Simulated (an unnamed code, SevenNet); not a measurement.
For InF₃ (R-3c, No. 167; cell taken from a computed entry), the machine-learned potential SevenNet-0 (trained on PBE and PBE+U data) gives:

| Property | Result |
|---|---|
| equilibrium lattice constant a | 5.511 Å |
| c axis length | 14.660 Å |

**Question.** What does r²SCAN-D4 in the unnamed code (plane waves, PAW) give for the same quantities?

**Answer.** 
- lattice constant a: 5.209 Å (decreases by 5.5 %)
- lattice parameter c: 14.668 Å (increases by 0.1 %)

Changes are worked out from the printed values.

Unless a cell is named, each level is at its own relaxed cell (SevenNet-0 16.07, r²SCAN-D4 14.36 Å³/atom).

Caveats: the relaxation could not lower the start's symmetry, so the cell can be a saddle point above a distorted one (SevenNet-0, r²SCAN-D4). The unnamed code's density-functional and Hartree–Fock values are scalar-relativistic unless marked +SOC, with PAW data made under PBE.

The unnamed code is a first-principles code.
